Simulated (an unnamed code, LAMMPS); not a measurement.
Crystalline C (diamond), 1000 atoms, one frame of classical dynamics at 900 K, cell scaled from the potential's lattice parameter to the PBE one and held

Cell 17.86 × 17.86 × 17.86 Å, C1000, 1000 atoms. Prepared with Erhart-Albe potential (SiC_Erhart-Albe.tersoff) (LAMMPS): 30 ps at 900 K at fixed volume, last frame. 

Reference forces: PBE, support functions at accuracy medium on the grid of 420 eV run with the unnamed code, root mean square 1.515 eV/Å, around 3 core-hours (rough). Code of the cheap level: LAMMPS.

| level | force difference from PBE, rms (eV/Å) | slope of its forces against PBE's |
|---|---|---|
| classical potential, Erhart-Albe potential (SiC_Erhart-Albe.tersoff) | (withheld) | 1.48 |

Problem. Some entries are withheld; supply them.

Solution. 
- classical potential, Erhart-Albe potential (SiC_Erhart-Albe.tersoff), force difference from PBE, rms (eV/Å): 0.774
